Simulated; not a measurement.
Results of r²SCAN (plane waves, PAW) for MnGe (model structure, from the CsCl type, Pm-3m, No. 221).

Numerical settings: plane-wave cutoff 500 eV, 14×14×14 k mesh, Fermi–Dirac smearing 0.05 eV, spin-polarised with parallel moments, scalar-relativistic PAW data made under PBE.

Cell (relaxed at this level):

```xyz
2
Lattice="3.1954 0.0000 0.0000 0.0000 3.1954 0.0000 0.0000 0.0000 3.1954" Properties=species:S:1:pos:R:3 pbc="T T T"
Mn     0.0000     0.0000     0.0000
Ge     1.5977     1.5977     1.5977
```

Q: What does this level give for the magnetic moment (largest site, within a sphere)?

A: 
* **magnetic moment (largest site, within a sphere)**: 3.96 μB

The run finds no gap.

Note: the magnetic order was assumed, not searched for or taken from measurement; the cell keeps the symmetry of its start, so it can be a saddle point.

Moments are spin moments.

The computed numbers hold no vibrational or temperature effects.

The result took about 4 core-minutes (a rough figure).

A model structure was made by putting elements into a prototype or built by hand; it is no filed structure, need not be a known phase, and can be a saddle point held by its symmetry.
